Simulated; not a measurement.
The parent structure is InAs in the zinc blende structure (space group F-43m, No. 216).

```
CELL_PARAMETERS angstrom
      0.00000     3.09331     3.09331
      3.09331     0.00000     3.09331
      3.09331     3.09331     0.00000
ATOMIC_POSITIONS crystal
  As 0.75000 0.75000 0.75000
  In 0.00000 0.00000 0.00000
```

Cartesian axes are those of the cell as printed.

Computed with PBE, scalar-relativistic without spin-orbit coupling, earlier PAW set.

For the base:

| Property | Value |
|---|---|
| Band gap | zero |
| Pressure | 0.0 GPa |

It is then changed as follows: biaxial strain −2.87 %, plane normal [111], relaxed out of plane (Cartesian); in-plane vectors clamped, the third vector and the atoms free.

Question: What happens to the band gap?

Answer: The band gap remains zero.

Question: Predict the new energy relative to the base.

Answer: The energy grows by 17 meV/atom.

Question: What happens to the pressure?

Answer: The pressure (mean of the normal stresses, compression positive) goes from zero to 2.2 GPa.

The mesh was chosen for an insulator and is coarse for the gapless case. No phonon test of stability was made. The final runs are not spin-polarised. The zero or small gap of InAs can change with the level of theory.
